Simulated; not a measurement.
A structure of fcc Pb (1 1 0) on alpha cristobalite (1 0 0) (film strained to the substrate, started from cuts of the bulks and a machine-learned relaxation; slabs Si12O22 and Pb12, which can lie off the formulas) off equilibrium:

```yaml
crystal:
  lattice:
    - [7.09880, 0.00000, -0.01228]
    - [0.00000, 5.08305, -0.00552]
    - [-0.04643, -2.57069, 26.79010]
  atoms:
    - { symbol: Si, position: [0.74168, 0.87119, 0.15627] }
    - { symbol: Si, position: [0.25169, 0.21310, 0.04307] }
    - { symbol: Si, position: [0.49567, 0.36365, 0.13896] }
    - { symbol: Si, position: [0.99570, 0.72959, 0.06005] }
    - { symbol: O, position: [0.90474, 0.78067, 0.11618] }
    - { symbol: O, position: [0.56416, 0.66958, 0.14858] }
    - { symbol: O, position: [0.42611, 0.30402, 0.08152] }
    - { symbol: O, position: [0.67150, 0.16976, 0.14925] }
    - { symbol: O, position: [0.17936, 0.93141, 0.06296] }
    - { symbol: O, position: [0.82619, 0.86693, 0.21221] }
    - { symbol: O, position: [0.07956, 0.42722, 0.05702] }
    - { symbol: O, position: [0.32313, 0.32030, 0.17675] }
    - { symbol: Si, position: [0.75029, 0.97033, 0.34534] }
    - { symbol: Si, position: [0.24774, 0.32006, 0.23370] }
    - { symbol: Si, position: [0.50143, 0.46150, 0.32855] }
    - { symbol: Si, position: [0.99927, 0.82902, 0.25067] }
    - { symbol: O, position: [0.92334, 0.89189, 0.30743] }
    - { symbol: O, position: [0.57554, 0.76505, 0.33586] }
    - { symbol: O, position: [0.42071, 0.39753, 0.27211] }
    - { symbol: O, position: [0.67633, 0.26611, 0.33788] }
    - { symbol: O, position: [0.17339, 0.02446, 0.24101] }
    - { symbol: O, position: [0.82733, 0.96872, 0.40227] }
    - { symbol: O, position: [0.07336, 0.52570, 0.24289] }
    - { symbol: O, position: [0.33308, 0.42505, 0.36806] }
    - { symbol: Si, position: [0.76347, 0.06853, 0.53618] }
    - { symbol: Si, position: [0.24850, 0.41750, 0.42373] }
    - { symbol: Si, position: [0.50296, 0.55360, 0.52106] }
    - { symbol: Si, position: [0.00213, 0.92382, 0.43955] }
    - { symbol: O, position: [0.93289, 0.98307, 0.49682] }
    - { symbol: O, position: [0.59152, 0.85380, 0.52413] }
    - { symbol: O, position: [0.41008, 0.50673, 0.46477] }
    - { symbol: O, position: [0.68595, 0.35150, 0.51886] }
    - { symbol: O, position: [0.17799, 0.11782, 0.42976] }
    - { symbol: O, position: [0.07008, 0.61787, 0.43064] }
    - { symbol: Pb, position: [0.20308, 0.76307, 0.68716] }
    - { symbol: Pb, position: [0.70436, 0.74961, 0.68356] }
    - { symbol: Pb, position: [0.43530, 0.25012, 0.63670] }
    - { symbol: Pb, position: [0.93986, 0.19752, 0.62204] }
    - { symbol: Pb, position: [0.71291, 0.83040, 0.82380] }
    - { symbol: Pb, position: [0.20522, 0.82568, 0.81997] }
    - { symbol: Pb, position: [0.95665, 0.29380, 0.75395] }
    - { symbol: Pb, position: [0.45993, 0.29394, 0.75779] }
    - { symbol: Pb, position: [0.23017, 0.92755, 0.94782] }
    - { symbol: Pb, position: [0.72659, 0.89725, 0.94910] }
    - { symbol: Pb, position: [0.47277, 0.37362, 0.89260] }
    - { symbol: Pb, position: [0.95489, 0.37283, 0.89636] }
```

These are PBE (plane waves to 420 eV, PAW) values and carry that method's errors. Scalar-relativistic, without spin–orbit coupling; the runs are not spin-polarised. Its k-point mesh 4×5×1, Fermi–Dirac width 0.05 eV.

Task: What forces act on the atoms (eV/Å, in the order given), and what is the pressure?

Result: 
```json
[
 {"atom": "Si1", "Fx": "-0.157", "Fy": "-0.009", "Fz": "0.014"},
 {"atom": "Si2", "Fx": "-0.268", "Fy": "-0.089", "Fz": "0.680"},
 {"atom": "Si3", "Fx": "0.097", "Fy": "-0.008", "Fz": "0.356"},
 {"atom": "Si4", "Fx": "0.325", "Fy": "0.232", "Fz": "0.146"},
 {"atom": "O5", "Fx": "-0.135", "Fy": "-0.018", "Fz": "-0.374"},
 {"atom": "O6", "Fx": "-0.044", "Fy": "0.002", "Fz": "-0.038"},
 {"atom": "O7", "Fx": "0.102", "Fy": "0.043", "Fz": "-0.674"},
 {"atom": "O8", "Fx": "0.008", "Fy": "0.000", "Fz": "-0.052"},
 {"atom": "O9", "Fx": "-0.100", "Fy": "-0.201", "Fz": "-0.154"},
 {"atom": "O10", "Fx": "0.046", "Fy": "-0.004", "Fz": "0.114"},
 {"atom": "O11", "Fx": "-0.172", "Fy": "0.023", "Fz": "-0.471"},
 {"atom": "O12", "Fx": "-0.103", "Fy": "-0.024", "Fz": "0.034"},
 {"atom": "Si13", "Fx": "0.051", "Fy": "-0.046", "Fz": "0.084"},
 {"atom": "Si14", "Fx": "0.062", "Fy": "0.039", "Fz": "-0.104"},
 {"atom": "Si15", "Fx": "-0.064", "Fy": "-0.055", "Fz": "0.122"},
 {"atom": "Si16", "Fx": "-0.083", "Fy": "0.054", "Fz": "-0.152"},
 {"atom": "O17", "Fx": "0.042", "Fy": "-0.022", "Fz": "-0.036"},
 {"atom": "O18", "Fx": "-0.019", "Fy": "0.008", "Fz": "-0.068"},
 {"atom": "O19", "Fx": "0.034", "Fy": "0.026", "Fz": "0.042"},
 {"atom": "O20", "Fx": "0.039", "Fy": "0.019", "Fz": "-0.073"},
 {"atom": "O21", "Fx": "0.026", "Fy": "-0.030", "Fz": "0.065"},
 {"atom": "O22", "Fx": "-0.084", "Fy": "0.018", "Fz": "-0.051"},
 {"atom": "O23", "Fx": "-0.033", "Fy": "0.002", "Fz": "0.067"},
 {"atom": "O24", "Fx": "0.022", "Fy": "-0.017", "Fz": "-0.083"},
 {"atom": "Si25", "Fx": "-0.497", "Fy": "0.010", "Fz": "-1.324"},
 {"atom": "Si26", "Fx": "-0.140", "Fy": "0.009", "Fz": "-0.052"},
 {"atom": "Si27", "Fx": "0.325", "Fy": "-0.417", "Fz": "0.027"},
 {"atom": "Si28", "Fx": "0.040", "Fy": "0.030", "Fz": "-0.311"},
 {"atom": "O29", "Fx": "0.271", "Fy": "-0.113", "Fz": "0.356"},
 {"atom": "O30", "Fx": "-0.200", "Fy": "0.105", "Fz": "0.501"},
 {"atom": "O31", "Fx": "-0.108", "Fy": "-0.006", "Fz": "0.332"},
 {"atom": "O32", "Fx": "0.110", "Fy": "-0.014", "Fz": "0.282"},
 {"atom": "O33", "Fx": "0.027", "Fy": "0.016", "Fz": "0.040"},
 {"atom": "O34", "Fx": "-0.017", "Fy": "-0.028", "Fz": "0.012"},
 {"atom": "Pb35", "Fx": "-0.113", "Fy": "0.069", "Fz": "0.093"},
 {"atom": "Pb36", "Fx": "0.178", "Fy": "-0.029", "Fz": "0.192"},
 {"atom": "Pb37", "Fx": "0.048", "Fy": "0.222", "Fz": "-0.920"},
 {"atom": "Pb38", "Fx": "0.112", "Fy": "0.154", "Fz": "0.801"},
 {"atom": "Pb39", "Fx": "0.113", "Fy": "0.075", "Fz": "-0.241"},
 {"atom": "Pb40", "Fx": "0.126", "Fy": "-0.052", "Fz": "-0.145"},
 {"atom": "Pb41", "Fx": "-0.113", "Fy": "0.068", "Fz": "0.200"},
 {"atom": "Pb42", "Fx": "-0.109", "Fy": "-0.081", "Fz": "0.349"},
 {"atom": "Pb43", "Fx": "0.124", "Fy": "0.174", "Fz": "0.196"},
 {"atom": "Pb44", "Fx": "0.248", "Fy": "-0.228", "Fz": "0.761"},
 {"atom": "Pb45", "Fx": "-0.112", "Fy": "0.145", "Fz": "-0.189"},
 {"atom": "Pb46", "Fx": "0.094", "Fy": "-0.053", "Fz": "-0.352"}
]
```

Pressure: -0.16 GPa.
